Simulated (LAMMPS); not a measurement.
LAMMPS 22 Jul 2025, classical MD, AIREBO (CH.airebo): C, 21952 atoms.

- task: MD, nve
- potential: AIREBO, CH.airebo
- copies of the repeat unit: 14×14×14
- shape (slab and sphere leave vacuum in the box): bulk
- temperature: 800 K
- neighbor skin: 2 Å
- neigh_modify: every 1 delay 0 check yes
- thermo: 10
- newton: on (default)
- atom_modify sort (bins of 2 Å where set): 1000 (default)
- comm_style: brick (default)
- box: 49.9 × 49.9 × 49.9 Å
- start: generated diamond lattice, warmed in an untimed run
- compared values: energy and forces of the first step, drift over the run

Machine: one whole node, Arm Neoverse V2, 96 cores on 1 socket, no SMT, 1 L3 cache group; 94 cores' worth of CPU time may be used.

Times are wall-clock medians of two to five runs, from launch to exit, with nothing else on the machine. Unless noted, each process is bound to its own block of adjacent cores. The times hold for this build (PyPI wheel: MPICH, OPENMP and OPT packages). Scratch files lie in a memory file system. A preparatory run goes ahead and isn't timed.

All on 48 ranks. The settings tried, from loose to tight:
- steps = 66, timestep = 3 fs
- steps = 100, timestep = 2 fs
- steps = 133, timestep = 1.5 fs
- steps = 200, timestep = 1 fs
- steps = 400, timestep = 0.5 fs
- steps = 800, timestep = 0.25 fs

The tightest serves as the yardstick; it is not itself proven converged.

Question: Which is the loosest of these settings from which on the result stays within 1.0 meV/atom in energy, 10 meV/Å in forces on 48 atoms, 0.20 meV an atom in drift of the total energy of the tightest, and what does it save?

Answer: steps = 133, timestep = 1.5 fs: 2.2 s against 12 s.

```json
[
 {"setting": "steps = 66, timestep = 3 fs", "wall time": "1.4 s", "difference in energy": "equal as printed", "difference in forces on 48 atoms": "equal as printed", "difference in drift of the total energy": "6.3 meV an atom"},
 {"setting": "steps = 100, timestep = 2 fs", "wall time": "1.7 s", "difference in energy": "equal as printed", "difference in forces on 48 atoms": "equal as printed", "difference in drift of the total energy": "0.30 meV an atom"},
 {"setting": "steps = 133, timestep = 1.5 fs", "wall time": "2.2 s", "difference in energy": "equal as printed", "difference in forces on 48 atoms": "equal as printed", "difference in drift of the total energy": "0.11 meV an atom"},
 {"setting": "steps = 200, timestep = 1 fs", "wall time": "3.2 s", "difference in energy": "equal as printed", "difference in forces on 48 atoms": "equal as printed", "difference in drift of the total energy": "0.025 meV an atom"},
 {"setting": "steps = 400, timestep = 0.5 fs", "wall time": "6.0 s", "difference in energy": "equal as printed", "difference in forces on 48 atoms": "equal as printed", "difference in drift of the total energy": "0.0032 meV an atom"},
 {"setting": "steps = 800, timestep = 0.25 fs", "wall time": "12 s", "difference in energy": "—", "difference in forces on 48 atoms": "—", "difference in drift of the total energy": "—"}
]
```

All runs cover about the same simulated time (0.2 ps) from the same start; the drift is the change of the total energy over it.
